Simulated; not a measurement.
# What x(Al) = 0.5, 8 atoms, Cm does to GaN

Start from GaN in the wurtzite structure (space group P6_3mc, No. 186; a = 3.183 Å, c = 5.185 Å).

The other end (x = 1) is AlN in the wurtzite structure (space group P6_3mc, No. 186): 10.46 Å³/atom, gap 4.09 eV.

Perturbation: a fraction x = 0.5 of the Ga sites is given to Al, ordered in a cell of 8 atoms (starting symmetry Cm) and fully relaxed.

Calculations: PBEsol (PAW; 420 eV plane waves; no SOC). Γ-centred 11×11×7 mesh, Fermi–Dirac width 0.05 eV, for the changed cell.

| quantity | base | changed | shift |
|---|---|---|---|
| density | 6.11 g/cm³ | 4.74 g/cm³ | -1.37 g/cm³ |
| shortest interatomic distance | 1.946 Å | 1.888 Å | -0.058 Å |
| band gap | 1.88 eV | 2.89 eV | +1.01 eV |
| gap character (in this cell's own zone, which can be folded) | direct at Γ | direct at Γ | – |
| valence-band top at Γ (three highest levels, from the VBM) | 0.00, 0.00, -0.04 eV | 0.00, -0.07, -0.14 eV | – |
| mixing energy | – | +5 meV/atom | – |
| deviation of the volume from the linear (Vegard-type) interpolation | – | 0.0 % | – |
| bowing parameter b of this ordering, from Eg = [1−x] Eg[0] + x Eg[1] − b x [1−x] | – | 0.4 eV | – |
| mean first-shell distances | – | Ga–N 1.944 Å (shortest bond in the end compound 1.946 Å), Al–N 1.899 Å (shortest bond in the end compound 1.892 Å) | – |

These are small ordered cells, not random alloys; other orderings at the same x differ. Stability against distortions was not tested. k-point labels follow each cell's own Brillouin zone.
